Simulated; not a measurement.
Band offset of Si/Si0.375Ge0.625 (001) on Si by the potential line-up, from a (001) superlattice of 6 double layers of Si and 6 of Si0.375Ge0.625 (both in the zinc blende type), in-plane lattice that of Si; the cell holds Si66Ge30 (the alloy is one fixed pattern in a 16-atom cell, repeated, and so ordered). Offsets are the edge of Si0.375Ge0.625 less that of Si.

Methods: PBE (plane waves to 420 eV, PAW); HSE06 (plane waves to 420 eV, PAW). Geometries and values that name no level are of the first. Scalar-relativistic, without spin–orbit coupling; PBE gaps are too small against experiment. Its k-point mesh 4×4×1, Fermi–Dirac width 0.01 eV. HSE06 ran on meshes of its own (5×5×4, 2×2×3); the conduction edge of Si includes points off the mesh, while that of Si0.375Ge0.625 is the lowest level on its coarse 2×2×3 mesh, so the true minimum between mesh points can lie lower.

| quantity (eV) | Si | Si0.375Ge0.625 |
|---|---|---|
| valence edge over the bulk's mean potential (HSE06) | 4.333 | 4.232 |
| conduction edge over the same (HSE06) | 5.494 | 5.081 |

In the superlattice the mean electrostatic potential energy in Si0.375Ge0.625 lies +0.648 eV against that in Si (PBE).

Question: Work out the offsets and the type of alignment.

Answer: Valence: 4.232 − (4.333) + (+0.648) = +0.547 eV. Conduction: 5.081 − (5.494) + (+0.648) = +0.235 eV. On these edges the junction is type II (staggered). The conduction offset is probably too high, since the coarse mesh can miss the alloy's conduction minimum.
